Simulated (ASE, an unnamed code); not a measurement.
One thermal frame of CoSi2 (fluorite type), cell Co32Si64, begun in the crystal structure [in the CHGNet run: it stayed crystalline; mean temperature 1180 K (target 1200 K); density 4.72 g/cm³, volume +5 % from the start crystal's; mean pressure -0.5 GPa against a target of 0], 1200 K, computed in the unnamed code (plane waves, PAW) at several levels on the same positions and k-sampling (one point, (1/4, 1/4, 1/4)); no spin polarisation or spin-orbit coupling.

The frame comes from MD with CHGNet (ASE). The base level is PBE (cutoff 420 eV), whose static pressure on this k-sampling is 0.5 GPa. On the run's last frame a denser k-mesh moved the forces by 0.034 eV/Å rms, the static pressure by 0.00 GPa and the free energy by 3 meV/atom, which is about how far such values are converged. CHGNet's forces on these frames are only 0.65 times the DFT ones, so the atoms are displaced more than DFT's own dynamics would at this temperature. That check is the base level's. Differences between levels on one k-sampling err less than the absolute values. Cutoffs of the other levels: 500 eV for r2SCAN, the files' default (420 eV for most) otherwise. Volume per atom 13.51 Å³.

```csv
level,static pressure less the base's (GPa),rms force change from the base (eV/Å),cost
PBE,0,0,(base)
r2SCAN,-4.3,0.07,roughly 12 core-minutes
```

The unnamed code is a first-principles code.
